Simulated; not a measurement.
zinc blende HgS, (110) cell, strained to GaAs (HgS held in this type, which need not be the stable form; held in plane at the lattice of GaAs) (the substrate's cell is 0.1 % off cubic on its mesh, so the two in-plane strains differ): strain -4.08 and -4.17 % in plane, +4.08 % along the normal after relaxing.

```xyz
4
Lattice="4.0642 0.0000 0.0000 0.0000 5.7418 0.0000 0.0000 0.0000 4.4095" Properties=species:S:1:pos:R:3 pbc="T T T"
Hg     0.0000    -0.0677     0.0000
S      2.0321     1.5032     0.0000
Hg     2.0321     2.8031     2.2048
S      0.0000     4.3741     2.2048
```

Methods: PBE (plane waves to 420 eV, PAW); PBE with spin-orbit coupling (plane waves to 420 eV, PAW); HSE06 (plane waves to 420 eV, PAW). Geometries and values that name no level are of the first. Values not marked SOC have no spin–orbit coupling. Its k-point mesh 8×6×7, Fermi–Dirac width 0.01 eV. HSE06 ran on meshes of its own (5×4×5); its edges and gaps are taken over the mesh and over extra points off it, mostly where PBE has its edges.

All levels ran on one geometry.

| level | mesh | gap (eV) | valence edge over the mean potential (eV) | conduction edge (eV) |
|---|---|---|---|---|
| PBE | 8×6×7 | under 0.05 | – | – |
| HSE06 | 5×4×5 | ___ | ___ | ___ |
| PBE+SOC | 8×6×7 | under 0.05 | – | – |

Some entries are withheld; supply them.


- HSE06, gap (eV): 0.30
- HSE06, valence edge over the mean potential (eV): 1.89
- HSE06, conduction edge (eV): 2.19
